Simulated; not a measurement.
# CaCl2, response to strain

The parent structure is CaCl₂ (space group Pnnm, No. 58).

```xyz
6
Lattice="6.1968 0.0000 0.0000 0.0000 6.4202 0.0000 0.0000 0.0000 4.1255" Properties=species:S:1:pos:R:3 pbc="T T T"
Ca     3.0984     3.2101     2.0627
Ca     0.0000     0.0000     0.0000
Cl     4.7913     1.0743     2.0627
Cl     1.4055     5.3458     2.0627
Cl     1.6929     2.1357     0.0000
Cl     4.5039     4.2844     0.0000
```

Cartesian axes are those of the cell as printed.

Strains are applied to the cell and any free atomic positions relax; under biaxial strain the out-of-plane vector relaxes too.

Method: PBEsol, PAW, cutoff 420 eV, no spin-orbit coupling.

Notes on the quantities. pressure: mean of the normal stresses, compression positive.

```tsv
variant	pressure	volume per atom
base	0.00 GPa	27.35 Å³
biaxial strain −3.92 %, plane normal [001], relaxed out of plane	1.27 GPa	25.99 Å³
biaxial strain −0.90 %, plane normal [001], relaxed out of plane	0.24 GPa	27.01 Å³
biaxial strain +1.92 %, plane normal [001], relaxed out of plane	-0.50 GPa	28.09 Å³
isotropic strain +1.90 %	-1.40 GPa	28.94 Å³
```

Stability against distortions was not tested.
